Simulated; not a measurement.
Base system: MgSe in the rock salt structure (space group Fm-3m, No. 225; a = 5.4722 Å). Axes: x, y, z lie along the cube axes.

Method: r2SCAN, spin-orbit coupling left out.

For the base:

The shortest interatomic distance is 2.736 Å and the smallest direct gap is 3.44 eV.

One thing is altered: a free-standing slab of 2 layers (4 atoms, 2 a layer) is cut normal to the z axis, with 15 Å of vacuum and the in-plane cell held at bulk.

Question: Estimate the effect on the shortest interatomic distance and smallest direct gap.

Answer: The shortest interatomic distance drops by 0.103 Å (2.736 Å → 2.633 Å); the smallest direct gap decreases by 0.15 eV, from 3.44 eV to 3.29 eV.

Stability against distortions was not tested.
